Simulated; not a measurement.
The parent structure is Mg2Ge in the anti-fluorite structure (space group Fm-3m, No. 225; a = 6.421 Å). Axes: x, y, z lie along the cube axes.

Calculations: PBE (plane waves to 420 eV, PAW, scalar-relativistic without spin-orbit coupling).

Modification: an isotropic linear strain of +1.44 %, atoms relaxed at fixed cell.

**Question.** Predict the stress tensor and what it implies for the stiffness.

**Answer.** Stress of the strained cell less that of the base (GPa, compression positive):
```
  -1.95    0.00    0.00
   0.00   -1.95    0.00
   0.00    0.00   -1.95
```

Then B = −ΔP/(ΔV/V₀) with ΔV/V₀ = 0.0438 gives secant stiffness values (nonlinear terms included at this strain): B ≈ 44 GPa.

As a check, the harmonic strain energy −½ V₀ Δσ:ε is 5.8 meV/atom; the computed energy rise is 6.1 meV/atom.

Stability against distortions was not tested.

The program is a code for electronic structure.
